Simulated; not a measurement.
Consider the energy of one form of Si over another. The value is E(A) − E(B), in meV per atom.

A: Si (P6₃/mmc), 4 atoms in the cell; this is a structure built by hand that this text hasn't matched to a measured one, k-point mesh 12×12×6 on the run's own vectors.
```yaml
crystal:
  lattice:
    - [3.85112, 0.00000, 0.00000]
    - [-1.92556, 3.33517, 0.00000]
    - [0.00000, 0.00000, 6.36510]
  atoms:
    - { symbol: Si, position: [0.33333, 0.66667, 0.06294] }
    - { symbol: Si, position: [0.66667, 0.33333, 0.56294] }
    - { symbol: Si, position: [0.66667, 0.33333, 0.93706] }
    - { symbol: Si, position: [0.33333, 0.66667, 0.43706] }
```

B: Si (diamond, Fd-3m), 2 atoms in the cell, k-point mesh 10×10×10 on the run's own vectors.
```
Si
1.0
    0.00000     2.73485     2.73485
    2.73485     0.00000     2.73485
    2.73485     2.73485     0.00000
Si
2
Cartesian
  4.10228   4.10228   4.10228
  2.73485   2.73485   2.73485
```

Computed with an electronic-structure code (plane waves, PAW), its PAW set soft_1, cutoff 420 eV, 500 eV for r2SCAN. The structures are at rest with PBE; other levels are single points on them. HSE06 runs on coarser k-point meshes, mended by the PBE difference between the two meshes. Neutral cells; Fermi-Dirac smearing of at most 0.05 eV in the solids, energies taken to zero width. The lattices are those relaxed with PBE, so at other levels the solids can be strained, which adds to the spread. A dispersion term (D3(BJ), or D4 for r2SCAN) was computed beside these levels and is taken off wherever the name lacks it. Nuclei at rest; no vibrational terms.

**Question.** Estimate the value that HSE06 returns for this input.

**Answer.** 12 meV/atom for A less B, so Si (diamond, Fd-3m) (B) lies lower.

**Question.** List the value at the remaining levels and say how far they part.

**Answer.** 
| Functional | value (meV/atom) | less HSE06 |
|---|---|---|
| r2SCAN | 13 | 1 |

The levels shown span only 1 meV/atom, too little to tell them apart.

The program is a code for electronic structure.
